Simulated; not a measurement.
We consider TeO2 (Pbca, No. 61; start mp-2125; cell taken from a computed entry), described by r²SCAN-D4 (PAW).

Numerical settings: plane-wave cutoff 500 eV, 8×8×4 k mesh (along the axes of the cell as run), gaussian smearing 0.02 eV, scalar-relativistic PAW data made under PBE.

Cell (relaxed at this level):

Space group Pbca (No. 61); a = 5.411 Å, b = 5.613 Å, c = 12.189 Å, α = β = γ = 90.00°

```csv
atom,site,symmetry,x,y,z
Te,8c,1,0.0228,0.1218,0.1173
O,8c,1,0.2164,0.4168,0.1663
O,8c,1,0.1384,0.3310,0.4714
```

Problem. What does this level give for the band gap?

Solution. 
- band gap = 2.63 eV (on the SCF k mesh)

Note: the relaxation could not lower the start's symmetry, so the cell can be a saddle point above a distorted one.

Spin–orbit coupling is not included.

Static lattice: no zero-point or thermal effects.

A start named mp-… is a Materials Project structure, which need not be a measured phase.
